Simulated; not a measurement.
Structures of equal composition on the (0001) surface of wurtzite GaN (Ga plane on top): 2x2 cell from a buckled start; relaxed from the ideal Ga-terminated 1x1. The slabs share one bottom face, and each structure is named by its start. These are constructed structures in small cells; real faces may alloy, dewet or reconstruct in larger ones, and not all known structures of the face are among them. Slabs of five Ga–N bilayers, Fermi-Dirac smearing of 0.025 eV. Both starts were run in 2x2 cells, and moments are per 2x2 cell. Bottom of the slabs: H caps, 3 on 4 sites. Relaxed from the named starts with such symmetry as they have, on meshes of like density; energies extrapolated to zero smearing; spin only where a row says so; no spin-orbit coupling, no U. Brackets mark spin-polarised runs, whose order is one that fits the cell. Where a second, spin-polarised start was run, the lower counts.

The numbers are results of PBE (plane waves to 420 eV, PAW), not measurements.

Rank these by energy per 1x1 cell (lowest first), as PBE gives it.

2x2 cell from a buckled start (0.000 eV [spin, 0.9 μB a cell], no gap on the mesh), relaxed from the ideal Ga-terminated 1x1 (0.048 eV (held to the threefold symmetry of its start; like top atoms buckled by 0.7 Å) [spin, 0.9 μB a cell], no gap on the mesh)
